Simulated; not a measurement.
## Ti3Al with two functionals, strain tensor (xx, yy, zz, yz, xz, xy) = (+0.03, +0.55, −0.98, −0.90, −0.57, −0.58) %

Take Ti₃Al (space group P6_3/mmc, No. 194; a = 5.755 Å, c = 4.655 Å) as the base. Axes: x lies along a and z along c of the hexagonal cell.

(Cell as relaxed with PBE.)

Levels (PAW, earlier PAW set): PBE (420 eV, scalar-relativistic without spin-orbit coupling); r2SCAN (500 eV, no spin-orbit coupling).

Each level relaxes its own structure.

```json
[
 {"base": "volume per atom", "PBE": "16.69 Å³", "r2SCAN": "16.56 Å³"},
 {"base": "lattice parameter a", "PBE": "5.755 Å", "r2SCAN": "5.747 Å"},
 {"base": "band gap", "PBE": "zero", "r2SCAN": "zero"}
]
```

Modification: strain tensor (xx, yy, zz, yz, xz, xy) = (+0.03, +0.55, −0.98, −0.90, −0.57, −0.58) %; the atoms relax in the strained cell.

```json
[
 {"quantity": "band gap", "PBE": "zero", "r2SCAN": "(withheld)"},
 {"quantity": "pressure (mean of the normal stresses, compression positive)", "PBE": "0.6 GPa", "r2SCAN": "(withheld)"},
 {"quantity": "shortest interatomic distance", "PBE": "2.814 Å", "r2SCAN": "(withheld)"},
 {"quantity": "largest internal atomic displacement", "PBE": "0.023 Å", "r2SCAN": "(withheld)"},
 {"quantity": "energy relative to the base (free energy F)", "PBE": "+2.9 meV/atom", "r2SCAN": "(withheld)"}
]
```

Problem. Given the PBE results, estimate those of r2SCAN.

Solution. 
- band gap, r2SCAN: zero
- pressure (mean of the normal stresses, compression positive), r2SCAN: 0.6 GPa
- shortest interatomic distance, r2SCAN: 2.801 Å
- largest internal atomic displacement, r2SCAN: 0.024 Å
- energy relative to the base (free energy F), r2SCAN: +3.1 meV/atom

PBE's shortest interatomic distance lies 0.0123 Å above r2SCAN's (0.4 %); the two agree on the band gap and pressure. Neither level is exact; r2SCAN is the comparison here, not a measurement.

Whether these cells are dynamically stable was not tested. All final runs are without spin polarisation.
